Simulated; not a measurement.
Start of a relaxation of a one-dimensional C body, 5 atoms a period:

```
CELL_PARAMETERS angstrom
     13.50000     0.00000     0.00000
      0.00000    14.00000     0.00000
      0.00000     0.00000     1.60000
ATOMIC_POSITIONS crystal
  C  0.58834 0.50000 0.00000
  C  0.52085 0.58957 0.00000
  C  0.41166 0.55536 0.00000
  C  0.41166 0.44464 0.00000
  C  0.52085 0.41043 0.00000
```

Level of theory: PBE (plane waves to 420 eV, PAW). Mesh 1×1×188. No spin polarisation. One-dimensional cell, images about 11 Å apart. A hypothetical model. Fermi–Dirac width 0.02 eV. Atoms and the period are free.

**Question.** What does it relax into, and how much energy is released?

**Answer.** The free energy falls by 0.035 eV a period.

```
CELL_PARAMETERS angstrom
     13.50000     0.00000     0.00000
      0.00000    14.00000     0.00000
      0.00000     0.00000     1.61407
ATOMIC_POSITIONS crystal
  C  0.58961 0.50000 0.00000
  C  0.52125 0.59073 0.00000
  C  0.41063 0.55607 0.00000
  C  0.41063 0.44393 0.00000
  C  0.52125 0.40927 0.00000
```
